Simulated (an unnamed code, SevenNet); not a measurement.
For CsCl-type TiCo, the machine-learned potential SevenNet-0 (trained on PBE and PBE+U data) gives:

```
Quantity                                 Result
-------------------------------  --------------
equilibrium lattice constant a          2.979 Å
zone-centre TO phonon frequency        148 cm⁻¹
elastic constant C11                    189 GPa
elastic constant C44                   52.6 GPa
Voigt–Reuss–Hill shear modulus         31.7 GPa
enthalpy of formation            -0.446 eV/atom
```

### Question
What does r²SCAN in the unnamed code (plane waves, PAW) give for the same quantities?

### Answer

- lattice constant a: 2.951 Å (decreases by 0.9 %)
- zone-centre TO phonon frequency: 228 cm⁻¹ (increases by 54 %)
- elastic constant C11: 221 GPa (rises by 17 %)
- elastic constant C44: 60.5 GPa (increases by 15 %)
- Voigt–Reuss–Hill shear modulus: 39.4 GPa (grows by 24 %)
- formation enthalpy: -0.271 eV/atom (moves by +0.175 eV/atom)

For comparison: lattice constant a 2.995 Å (measured, room temperature, no zero-point or thermal correction; as tabulated in Yamada et al. (2019), arXiv:1910.09660); formation enthalpy -0.428 ± 0.009 eV/atom (measured, 298 K, copied from a table, unchecked, not corrected to a static lattice; as tabulated in Wang et al. (2021), doi:10.1038/s41598-021-94550-5).

Changes are worked out from the printed values.

Unless a cell is named, each level is at its own relaxed cell (SevenNet-0 13.21, r²SCAN 12.85 Å³/atom).

The crystal itself was run without spin with r²SCAN; a magnetic state was not tried in these runs.

The unnamed code's density-functional and Hartree–Fock values are scalar-relativistic unless marked +SOC, with PAW data made under PBE.

The unnamed code is a quantum-chemistry and plane-wave program.
